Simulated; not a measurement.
# PbTe: biaxial strain −1.67 %, plane normal [111], relaxed out of plane

Base system: PbTe in the rock salt structure (space group Fm-3m, No. 225; a = 6.5695 Å). Axes: x, y, z lie along the cube axes.

Perturbation: biaxial strain −1.67 %, plane normal [111], relaxed out of plane (Cartesian); in-plane vectors clamped, the third vector and the atoms free.

Computed with PBE, PAW, 420 eV (spin-orbit coupling left out). Settings: 9×9×9 k-points, 0.05 eV Fermi–Dirac smearing.

```json
[
 {"quantity": "space group", "base": "Fm-3m (No. 225)", "changed": "R-3m (No. 166)", "shift": "–"},
 {"quantity": "energy relative to the base (free energy F)", "base": "0 meV/atom", "changed": "+3.6 meV/atom", "shift": "+3.6 meV/atom"},
 {"quantity": "pressure (mean of the normal stresses, compression positive)", "base": "-0.01 GPa", "changed": "0.66 GPa", "shift": "+0.67 GPa"},
 {"quantity": "band gap", "base": "0.83 eV", "changed": "0.58 eV", "shift": "-0.25 eV"},
 {"quantity": "gap character", "base": "–", "changed": "indirect, T → L", "shift": "–"},
 {"quantity": "hole mass", "base": "0.49 mₑ along k, 0.092 mₑ across (at L)", "changed": "0.38 mₑ along k, 0.085 mₑ across (at L)", "shift": "–"},
 {"quantity": "out-of-plane strain", "base": "–", "changed": "+1.69 %", "shift": "–"},
 {"quantity": "ratio −ε⊥/ε∥", "base": "–", "changed": "1.01", "shift": "–"},
 {"quantity": "mean in-plane stress (compression positive)", "base": "–", "changed": "+1.0 GPa", "shift": "–"}
]
```

Spin-orbit coupling, missing from the scalar runs, can matter with Pb and Te. Effective masses come from finite differences of ±0.01 Å⁻¹. Along k means along the line from Γ to the band edge. Stability against distortions was not tested. Labels are those of the standard path for the cell's own space group.
